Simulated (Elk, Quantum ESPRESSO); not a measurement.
**HoGe2Rh2 (I4/mmm, 5 atoms in the cell) computed with different codes at matched settings**

Self-consistent single point.

```yaml
crystal:
  lattice:
    - [-2.05487, 2.05487, 5.14042]
    - [2.05487, -2.05487, 5.14042]
    - [2.05487, 2.05487, -5.14042]
  atoms:
    - { symbol: Ho, position: [0.00000, 0.00000, 0.00000], spin: 4.0 }
    - { symbol: Ge, position: [0.37871, 0.37871, 0.00000] }
    - { symbol: Ge, position: [0.62129, 0.62129, 0.00000] }
    - { symbol: Rh, position: [0.75000, 0.25000, 0.50000] }
    - { symbol: Rh, position: [0.25000, 0.75000, 0.50000] }
```
(The spins are starting values, not results.)

All programs got the same cell, k-point mesh and kind of occupations, and the same starting moments (in Elk's words: spinpol = true; swidth = 0.00367493 Ha); potentials, basis and cutoffs are each program's usual ones.

```csv
code,model,size of the net moment (μB/atom),cutoff
Elk,"LDA (PW92), all-electron FP-LAPW, Elk's shipped species files, APW+lo basis with extra local orbitals",0.71,rgkmax 8
Quantum ESPRESSO,"LDA (PZ), SSSP 1.1.2 efficiency (PBE) pseudopotentials",0.72,60 Ry
```

The spread over the programs that give each value: size of the net moment within 0.01 μB/atom.

The starting cell comes from a database of computed structures (which also holds hypothetical and non-ambient phases and stackings), without a prior relaxation at this level. Its lattice was rescaled by a random factor within 2.5 % of one. On Elk's run: Spin-orbit coupling is off. With one magnetic atom in the cell only a parallel order is possible. With U or open f shells several self-consistent states can exist. The f electrons are in the valence without U or exact exchange, which can misplace them near the Fermi level. Spin-orbit terms, which matter for f shells, are left out. Values depend on the basis (sphere radii, cutoffs, local orbitals), which need not be converged.

**Question.** Why do the programs differ, and what cannot be compared?

**Answer.** Differences of this kind can come from the potentials, where these differ, and from what each basis and cutoff leave unconverged. The zero of total energies and Fermi levels follows the potentials and each program's conventions, so they are not compared here. Elk treats all electrons, but the usual bases taken here (sphere radii, linearisation, local orbitals, empty states) were not tested for convergence, so the values are no reference for the others. The same LDA comes in different parametrisations, which differ slightly. Site moments depend on each program's spheres or projections; the total moment of the cell does not.

Left out of this page: unnamed code (with a known weakness of the program); GPAW (failed or unconverged); FLEUR (stopped by limits of time or memory).
